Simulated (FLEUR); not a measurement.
Checking a run of FLEUR on CoPt (P4/mmm, 2 atoms in the cell). The aim is a self-consistent single point with DFT, PBE, all-electron FLAPW (FLEUR), scalar-relativistic valence.

Cell that was meant: a = 2.7448 Å, b = 2.7448 Å, c = 3.8184 Å, α = 90.00°, β = 90.00°, γ = 90.00°.

Part of the input:

```xml
1.0 1.0 1.0

2
27 0.0000000000 0.0000000000 0.0000000000
78 0.5000000000 0.5000000000 0.5000000000

&comp jspins=1 /
&kpt div1=7 div2=7 div3=5 /
&end /
# inp.xml
[...]
      <scfLoop itmax="100" minDistance="0.00001" maxIterBroyd="15" imix="Anderson" alpha="0.05" precondParam="0.0" spinf="2.0"/>
      <coreElectrons ctail="T" frcor="F" kcrel="0" coretail_lmax="0"/>
      <xcFunctional name="pbe" relativisticCorrections="F"/>
      <magnetism jspins="1"/>
      <soc l_soc="F" theta="0.0" phi="0.0" spav="F"/>
      <expertModes spex="0" secvar="F"/>
      <geometryOptimization l_f="T" forcealpha="1.0" forcemix="BFGS" epsdisp="0.00001" epsforce="0.00001"/>
[...]
      </bulkLattice>
   </cell>
   <atomSpecies>
      <species name="Cobalt (Co)" element="Co" atomicNumber="27">
         <mtSphere radius="2.35" gridPoints="829" logIncrement="0.015"/>
         <atomicCutoffs lmax="10" lnonsphr="8"/>
         <electronConfig flipSpins="F">
            <coreConfig>(1s1/2) (2s1/2) (2p1/2) (2p3/2) (3s1/2)</coreConfig>
            <valenceConfig>(3p1/2) (3p3/2) (4s1/2) (3d3/2) (3d5/2)</valenceConfig>
            <stateOccupation state="(3d3/2)" spinUp="1.4" spinDown="1.4"/>
            <stateOccupation state="(3d5/2)" spinUp="2.1" spinDown="2.1"/>
         </electronConfig>
         <energyParameters s="4" p="4" d="3" f="4"/>
         <lo type="SCLO" l="1" n="3" eDeriv="0"/>
      </species>
      <species name="Platinum (Pt)" element="Pt" atomicNumber="78">
         <mtSphere radius="2.35" gridPoints="829" logIncrement="0.016"/>
         <atomicCutoffs lmax="10" lnonsphr="8"/>
         <electronConfig flipSpins="F">
            <coreConfig>(1s1/2) (2s1/2) (2p1/2) (2p3/2) (3s1/2) (3p1/2) (3p3/2) (4s1/2) (3d3/2) (3d5/2) (4p1/2) (4p3/2) (5s1/2) (4d3/2) (4d5/2) (4f5/2) (4f7/2)</coreConfig>
            <valenceConfig>(5p1/2) (5p3/2) (6s1/2) (5d3/2) (5d5/2)</valenceConfig>
            <stateOccupation state="(6s1/2)" spinUp="0.5" spinDown="0.5"/>
            <stateOccupation state="(5d3/2)" spinUp="1.8" spinDown="1.8"/>
```

Output, abridged:

```
      Welcome to FLEUR        (www.flapw.de)
      MaX-Release 8.1          (www.max-centre.eu)

 ========== k-point set info ==========
 Selected k-point list: default-1
 k-point list type: mesh
 7 x 7 x 5
 Number of k points: 30

 ------------Calculation Setup---------------------------
           1           2           3           5           6          10          15          30
 Number of basis functions:          274
 Iteration:     1   Distance:      57.20755727 me/bohr^3
 Iteration:     2   Distance:      21.75370701 me/bohr^3
 Iteration:     3   Distance:      15.73890635 me/bohr^3
 Iteration:     4   Distance:      12.60407997 me/bohr^3
 Iteration:     5   Distance:       6.74634727 me/bohr^3
   [... 13 lines left out ...]
 Iteration:    19   Distance:       0.00009797 me/bohr^3
 Iteration:    20   Distance:       0.00002779 me/bohr^3
 Iteration:    21   Distance:       0.00002375 me/bohr^3
 Iteration:    22   Distance:       0.00000582 me/bohr^3
 Run finished successfully
 Stop message:
   Structural relaxation: Done

[file out, last iteration]
             iter=     23
[...]
          total density-effective poten   -3.4650813258E+04
          total charge density-energy d   -4.1693441968E+02
 Updated energy parameters for spin:           1
[...]
 fermi energy and band-weighting factors:

[...]
FERMIE:
          first approx. to ef    (T=0)  :   0.437134 htr   (energy of the highest occ. eigenvalue)
          number of occ. states  (T=0)  :        466
          first approx. to seigv (T=0)  : -12.759889 htr
          sum of weights of occ. states :  15.518367
          sum of semicore charge        :   0.000000 e
FERHIS:  Fermi-Energy by histogram:
          bandgap                     :   0.000438 htr
   [... lines left out ...]
          charge neutrality (T=0)     :   0.036735    (zero if the highest occ. eigenvalue is "entirely" occupied)
     EF_NEWTON:  Adjust Fermi-Energy by Newton-Method.
 Direct bandgap for spin            1 :    2.8798118157129515E-003  Htr
 ---->    free energy=                    -19840.2006073047 htr
   [... lines left out ...]
 ---->    total electron energy=          -19840.1972952344 htr
 ***** TOTAL FORCES ON ATOMS *****
 TOTAL FORCE FOR ATOM TYPE=  1  X=  0.000   Y=  0.000   Z=  0.000
                       FX_TOT= 0.000000 FY_TOT= 0.000000 FZ_TOT= 0.000000
 TOTAL FORCE FOR ATOM TYPE=  2  X=  2.593   Y=  2.593   Z=  3.608
                       FX_TOT= 0.000000 FY_TOT= 0.000000 FZ_TOT= 0.000000
 Structural relaxation: Done
```

FLEUR gives forces in its relaxation mode, with a further iteration, so its stop message speaks of a relaxation.

Q: Can these results be used? Check the input.

A: The run is not sound. The fault is the missing spin polarisation. With jspins=1 both spins share one density, so the magnetic moment of CoPt cannot form. The odd electron count is no trouble in itself: this is a metal with partly filled bands, and the run already uses a smearing. To fix it, use two spin channels with starting moments. The run converged in 22 iterations without an error; against the sound input the free energy goes up by 186 meV/atom and the net moment of 1.16 μB/atom is absent without spin.

The sound input it was made from differs as follows (other fixes are possible):
```diff
-27 0.0000000000 0.0000000000 0.0000000000
-78 0.5000000000 0.5000000000 0.5000000000
+27 0.0000000000 0.0000000000 0.0000000000 : 3.00
+78 0.5000000000 0.5000000000 0.5000000000 : 1.00
-&comp jspins=1 /
+&comp jspins=2 /
-      <magnetism jspins="1"/>
+      <magnetism jspins="2"/>
-      <species name="Cobalt (Co)" element="Co" atomicNumber="27">
+      <species name="Cobalt (Co3.000" element="Co" atomicNumber="27">
-            <stateOccupation state="(3d3/2)" spinUp="1.4" spinDown="1.4"/>
-            <stateOccupation state="(3d5/2)" spinUp="2.1" spinDown="2.1"/>
+            <stateOccupation state="(3d3/2)" spinUp="2.0" spinDown="0.8"/>
+            <stateOccupation state="(3d5/2)" spinUp="3.0" spinDown="1.2"/>
-      <species name="Platinum (Pt)" element="Pt" atomicNumber="78">
+      <species name="Platinum (1.000" element="Pt" atomicNumber="78">
-            <stateOccupation state="(5d3/2)" spinUp="1.8" spinDown="1.8"/>
-            <stateOccupation state="(5d5/2)" spinUp="2.7" spinDown="2.7"/>
+            <stateOccupation state="(5d3/2)" spinUp="2.0" spinDown="1.6"/>
+            <stateOccupation state="(5d5/2)" spinUp="3.0" spinDown="2.4"/>
-      <atomGroup species="Cobalt (Co)">
+      <atomGroup species="Cobalt (Co3.000">
-      <atomGroup species="Platinum (Pt)">
+      <atomGroup species="Platinum (1.000">
```

With that input, the run converged in 33 iterations: free energy E − TS -539879.7341 eV; Fermi level (on the code's own zero) 12.06 eV; size of the cell's spin moment 2.32 μB; site moments (μB, in the program's spheres or projections) Co 2.01, Pt 0.40 (DFT, PBE, all-electron FLAPW (FLEUR), scalar-relativistic valence).

On the sound input: the starting cell comes from a database of computed structures (which also holds hypothetical and non-ambient phases and stackings), without a prior relaxation at this level. Its lattice was rescaled by a random factor within 2.5 % of one. Spin-orbit coupling is off. The magnetic order is the one reached from the typed start; others were not searched systematically. Values depend on the basis (sphere radii, cutoffs, local orbitals), which need not be converged. The log's line on a gap gives a spacing of levels on this mesh, which the program prints for metals too.
